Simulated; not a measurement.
The parent structure is BeSe in the zinc blende structure (space group F-43m, No. 216; a = 5.082 Å).

The values are results of LDA (plane waves to 420 eV, PAW, no spin-orbit coupling), not measurements.

For the base:

The valley order comes out as X along ⟨100⟩ 2.40 eV; Γ 4.43 eV.

Perturbation: an isotropic linear strain of +2.00 %; the atoms relax in the strained cell.

Problem. Predict the valley order and the valley energies in the strained cell.

Solution. The valley order (the lowest conduction-band minima on the path, energy above the VBM, named in the base's zone) stays the same, while the energies go from X along ⟨100⟩ 2.40 eV; Γ 4.43 eV to X along ⟨100⟩ 2.52 eV; Γ 4.00 eV.

The levels and masses belong to the bands next to the band gap. Whether these cells are dynamically stable was not tested.

The program is a code for electronic structure.
